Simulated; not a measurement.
Consider Ti in the hcp (Mg type) structure (space group P6_3/mmc, No. 194; relaxed with 0.1 eV smearing).

```
Ti
1.0
    2.93950     0.00000     0.00000
   -1.46975     2.54568     0.00000
    0.00000     0.00000     4.65386
Ti
2
Direct
  0.33333   0.66667   0.75000
  0.66667   0.33333   0.25000
```

Cartesian axes are those of the cell as printed.

The values are results of Kohn–Sham DFT with the PBE functional, run with PAW and 420 eV plane waves, no spin-orbit coupling, earlier PAW set, not measurements.

Perturbation: uniaxial strain ε_xx = +5.62 %, all other strain components held at zero, atoms relaxed at fixed cell.

Question: Predict the new energy relative to the base.

Answer: The energy increases by 24 meV/atom.

Question: How does this affect the stress?

Answer: The stress (xx, yy, zz, yz, xz, xy; compression positive) comes out as (-7.3, -4.8, -4.3, 0.0, 0.0, 0.0) GPa.

No phonon test of stability was made. The final runs are not spin-polarised.
